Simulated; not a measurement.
An input (PBEsol (PAW, no SOC)):

Input:
```yaml
crystal:
  lattice:
    - [3.0366464232, 0, 0]
    - [-1.5183232116, 2.6298129448, 0]
    - [0, 0, 5.243788907]
  atoms:
    - { symbol: Cu, position: [0.6666666667, 0.3333333333, 0.9932438104] }
    - { symbol: Cu, position: [0.3333333333, 0.6666666667, 0.4932438104] }
    - { symbol: N, position: [0.6666666667, 0.3333333333, 0.6319561896] }
    - { symbol: N, position: [0.3333333333, 0.6666666667, 0.1319561896] }
basis: { ecutwfc: 420, ecutrho_ratio: 4, xc_grid: 2, fft_grid_basis: typed }
kpoints: { mp_grid: { grid: [18, 18, 9] } }
hamiltonian:
  xc: pbesol
  dispersion: none
  pseudopotentials: { kind: paw }
scf: { occupations: { method: fermi_dirac, width: 0.05 }, convergence: { dr2_threshold: 0.0000000004 } }
output: { forces: true, stress: true }
checkpoint: { write: state.ck, write_every: 1000 }
```

Question: Which set-up lines will the program print for symmetry, k-points, plane waves at Γ and bands?

Answer: Space group P63mc (ITA 186) with 12 operations, k-points 185 of 2916, 821 plane waves at Γ, 28 bands.

Swap products start from the parent's structure and symmetry; they can be hypothetical, and stability was not tested. Run without spin polarisation: CuN.
